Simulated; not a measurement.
Functionals compared on the unreconstructed (100) surface of LaB6 (2x2 supercell, cut with top plane La), in the program (plane waves, PAW). The structure was relaxed with PBE; the other rows are single points on it. Cutoff 420 eV (500 eV for r2SCAN).

Slab: 60 atoms, 7.7 Å thick at the start (thin: gaps and levels are the slab's own); k 4x4x1, smearing 0.1 eV, dipole-corrected; 28 atoms held, the rest relaxed; start symmetry kept, larger cells not searched; no spin, no spin-orbit, no U. These notes are the PBE run's.

| functional | work function of the top face (eV) | rough cost of the single point |
|---|---|---|
| PBE | 2.20 | – |
| RPBE | ? | roughly 5 core-minutes |
| r2SCAN | 2.12 | about 9 core-minutes (a rough figure) |

Problem. Complete the blanks.

Solution. 
- RPBE, work function of the top face (eV): 2.05

The program is a code for electronic structure.
